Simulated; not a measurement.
A computed series for TaN: alloy series

Take TaN (space group P-62m, No. 189; a = 5.200 Å, c = 2.909 Å) as the base.

The other end (x = 1) is TaBi (space group P-62m, No. 189; a hypothetical phase, not in the database extracts checked): 26.94 Å³/atom, gap zero; this end may not be an ambient phase.

Bi replaces a fraction x of N; each row is one arrangement (x, atoms in the cell, starting space group or random), fully relaxed.

Calculations: DFT with r2SCAN, PAW potentials and a 500 eV plane-wave cutoff, scalar-relativistic without spin-orbit coupling, earlier PAW set.

Notes on the quantities. deviation of the volume from the linear: Vegard-type) interpolation.

```tsv
variant	density	deviation of the volume from the linear
base	14.25 g/cm³	–
x(Bi) = 0.167, 12 atoms, Imm2	14.06 g/cm³	-3.7 %
x(Bi) = 0.333, 6 atoms, Amm2	14.33 g/cm³	-9.0 %
x(Bi) = 0.5, 12 atoms, Pm	13.19 g/cm³	-3.8 %
```

These are small ordered cells, not random alloys; other orderings at the same x differ. Whether these cells are dynamically stable was not tested. All final runs are without spin polarisation. Under x(Bi) = 0.5, 12 atoms, Pm the cell changed shape so far that it is another structure.
